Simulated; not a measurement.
Take PtSe₂ in the CdI2 type structure (space group P-3m1, No. 164; layered; relaxed with 0.1 eV smearing) as the base.

```xyz
3
Lattice="3.7385 0.0000 0.0000 -1.8693 3.2377 0.0000 0.0000 0.0000 4.6350" Properties=species:S:1:pos:R:3 pbc="T T T"
Pt     0.0000     0.0000     0.0000
Se     0.0000     2.1584     1.2608
Se     1.8693     1.0792     3.3742
```

Cartesian axes are those of the cell as printed.

The values are results of PBEsol-D3(BJ), no spin-orbit coupling, not measurements.

Now apply this change: the cell is compressed by 1.50 % along x with no lateral relaxation, atoms relaxed at fixed cell.

Problem. Predict the stress tensor and what it implies for the stiffness.

Solution. Stress of the strained cell less that of the base (GPa, compression positive):
```
    3.4     0.0     0.0
    0.0     1.1    -0.5
    0.0    -0.5     0.9
```

Then −Δσ_ii/ε with ε = -0.0150 gives secant stiffness values (nonlinear terms included at this strain): C11 ≈ 224 GPa, C12 ≈ 76 GPa and C13 ≈ 63 GPa.

No phonon test of stability was made. The final runs are not spin-polarised.
